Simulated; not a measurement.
Ge in the zinc blende type, held in plane at the (110) lattices named and relaxed along the normal. Left out are strains over 5 % and unequal in-plane strains.

Methods: PBE (plane waves to 420 eV, PAW); r2SCAN (plane waves to 500 eV, PAW); PBE with spin-orbit coupling (plane waves to 420 eV, PAW); HSE06 (plane waves to 420 eV, PAW); HSE06 with spin-orbit coupling (plane waves to 420 eV, PAW). Geometries and values that name no level are of the first. Values not marked SOC have no spin–orbit coupling. HSE06 ran on meshes of its own (5×4×5, 4×3×4); its edges and gaps are taken over the mesh and over extra points off it, mostly where PBE has its edges.

| in-plane lattice of | in-plane strain (%) | strain along the normal (%) |
|---|---|---|
| GaAs -3 % | -3.230 | 1.88 |
| GaAs -2 % | -2.230 | 1.26 |
| MgS | -1.100 | withheld |
| InP -2 % | 1.390 | -0.56 |
| CdS | 2.860 | -1.09 |
| InP | 3.460 | -1.22 |
| HgS | 4.020 | -1.39 |

Problem. Fit y = a + b x to the rows shown by least squares, with x the second column and y the third, and predict the withheld row.

Solution. The fit gives a = 0.289 and b = -0.455, with a root-mean-square miss of 0.127 on the rows shown. At x = -1.100 it predicts 0.79; the run gives 0.61, a miss of +0.18.
